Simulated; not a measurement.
We consider LaScO3 (Pnma, No. 62), described by r²SCAN (plane waves, PAW).

Numerical settings: plane-wave cutoff 560 eV, 6×4×6 k mesh (along the axes of the cell as run), Fermi–Dirac smearing 0.01 eV, scalar-relativistic PAW data made under PBE.

Cell (relaxed at this level):

```cif
data_La4O12Sc4
_chemical_formula_sum 'La4 Sc4 O12'
_space_group_name_H-M_alt 'P 1'
_space_group_IT_number 1
_cell_length_a 5.79771
_cell_length_b 8.09891
_cell_length_c 5.67933
_cell_angle_alpha 90.000
_cell_angle_beta 90.000
_cell_angle_gamma 90.000
loop_
_space_group_symop_operation_xyz
  'x, y, z'
loop_
_atom_site_label
_atom_site_type_symbol
_atom_site_fract_x
_atom_site_fract_y
_atom_site_fract_z
_atom_site_occupancy
La1 La 0.95594 0.25000 0.01094 1
La2 La 0.04406 0.75000 0.98906 1
La3 La 0.54406 0.75000 0.51094 1
La4 La 0.45594 0.25000 0.48906 1
Sc1 Sc 0.50000 0.00000 0.00000 1
Sc2 Sc 0.00000 0.00000 0.50000 1
Sc3 Sc 0.00000 0.50000 0.50000 1
Sc4 Sc 0.50000 0.50000 0.00000 1
O1 O 0.53238 0.25000 0.90179 1
O2 O 0.46762 0.75000 0.09821 1
O3 O 0.96762 0.75000 0.40179 1
O4 O 0.03238 0.25000 0.59821 1
O5 O 0.29594 0.94775 0.70417 1
O6 O 0.70406 0.05225 0.29583 1
O7 O 0.20406 0.05225 0.20417 1
O8 O 0.79594 0.94775 0.79583 1
O9 O 0.79594 0.55225 0.79583 1
O10 O 0.20406 0.44775 0.20417 1
O11 O 0.70406 0.44775 0.29583 1
O12 O 0.29594 0.55225 0.70417 1
```

Problem. Estimate the band gap that the calculation returns.

Solution. 
* **band gap**: 4.50 eV (on the SCF k mesh)

Note: the relaxation could not lower the start's symmetry, so the cell can be a saddle point above a distorted one.

Spin–orbit coupling is not included.

It cost very roughly 28 core-minutes of CPU time.
